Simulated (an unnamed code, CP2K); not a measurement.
An unnamed-code input for a self-consistent single point of AlN (F-43m, 2 atoms in the cell) (DFT, PBE, plane waves, PAW files):

Unnamed-code input:
```yaml
# AlN
crystal:
  lattice:
    - [0.000000, 2.193823, 2.193823]
    - [2.193823, 0.000000, 2.193823]
    - [2.193823, 2.193823, 0.000000]
  atoms:
    - { symbol: Al, position: [0.000000, 0.000000, 0.000000] }
    - { symbol: N, position: [0.750000, 0.750000, 0.750000] }
basis:
  ecutwfc: 30.9 Ry
kpoints:
  mp_grid: { grid: [9, 9, 9] }
hamiltonian:
  xc: pbe
  pseudopotentials: { kind: paw }
scf:
  occupations: { method: fermi_dirac, width: 0.0037 Ry }
output:
  forces: true
  eigenvalues: true
  stress: true
```

Problem. Give the CP2K input for the same structure, mesh, smearing and functional.

Solution. One input that does it (others would too):

```
&GLOBAL
  PROJECT calc
  RUN_TYPE ENERGY_FORCE
  PRINT_LEVEL LOW
&END GLOBAL
&FORCE_EVAL
  METHOD Quickstep
  STRESS_TENSOR ANALYTICAL
  &DFT
    BASIS_SET_FILE_NAME BASIS_MOLOPT
    POTENTIAL_FILE_NAME GTH_POTENTIALS
    &QS
      METHOD GPW
      EPS_DEFAULT 1E-10
    &END QS
    &MGRID
      CUTOFF 400
      REL_CUTOFF 60
      NGRIDS 4
    &END MGRID
    &SCF
      SCF_GUESS ATOMIC
      EPS_SCF 1E-7
      MAX_SCF 100
      ADDED_MOS 4
      &DIAGONALIZATION
        ALGORITHM STANDARD
      &END DIAGONALIZATION
      &MIXING
        METHOD BROYDEN_MIXING
        ALPHA 0.4
        NBUFFER 10
        BETA 1
      &END MIXING
      &SMEAR ON
        METHOD FERMI_DIRAC
        ELECTRONIC_TEMPERATURE [K] 580.23
      &END SMEAR
    &END SCF
    &KPOINTS
      SCHEME MONKHORST-PACK 9 9 9
    &END KPOINTS
    &XC
      &XC_FUNCTIONAL PBE
      &END XC_FUNCTIONAL
    &END XC
    &PRINT
      &MO
        EIGENVALUES T
        OCCUPATION_NUMBERS T
        NDIGITS 8
        FILENAME mo
        &EACH
          QS_SCF 0
        &END EACH
        ADD_LAST NUMERIC
      &END MO
      &MULLIKEN OFF
      &END MULLIKEN
    &END PRINT
  &END DFT
  &SUBSYS
    &CELL
      A 3.10253400 0.00000000 0.00000000
      B 1.55126700 2.68687300 0.00000000
      C 1.55126700 0.89562400 2.53320900
      PERIODIC XYZ
    &END CELL
    &COORD
      SCALED
      Al       0.00000000     0.00000000     0.00000000
      N        0.75000000     0.75000000     0.75000000
    &END COORD
    &KIND Al
      BASIS_SET DZVP-MOLOPT-SR-GTH-q3
      POTENTIAL GTH-PBE-q3
    &END KIND
    &KIND N
      BASIS_SET DZVP-MOLOPT-SR-GTH-q5
      POTENTIAL GTH-PBE-q5
    &END KIND
  &END SUBSYS
  &PRINT
    &FORCES ON
    &END FORCES
    &STRESS_TENSOR ON
    &END STRESS_TENSOR
  &END PRINT
&END FORCE_EVAL
```

Basis, cutoffs, solver keys and any potentials are the target program's own. This input uses DFT PBE, GPW, DZVP-MOLOPT-SR-GTH basis, GTH-PBE potentials (GTH_POTENTIALS). The width in Ry is rounded to four decimals. Both were run: pressure 1.60 GPa in the unnamed code and 1.58 in CP2K; gap on the mesh 3.500 eV in the unnamed code and 3.505 in CP2K. The unnamed code's pressure is the one without its finite-basis correction.

On the unnamed code: the starting cell comes from a database of computed structures (which also holds hypothetical and non-ambient phases and stackings), without a prior relaxation at this level. Its lattice was rescaled by a random factor within 2.5 % of one. Another mesh or the band path of this cell gives a smaller gap, so this value is not converged in the mesh.

On CP2K: the starting cell comes from a database of computed structures (which also holds hypothetical and non-ambient phases and stackings), without a prior relaxation at this level. Its lattice was rescaled by a random factor within 2.5 % of one. Values carry the incompleteness of an atom-centred basis. Another mesh or the band path of this cell gives a smaller gap, so this value is not converged in the mesh.
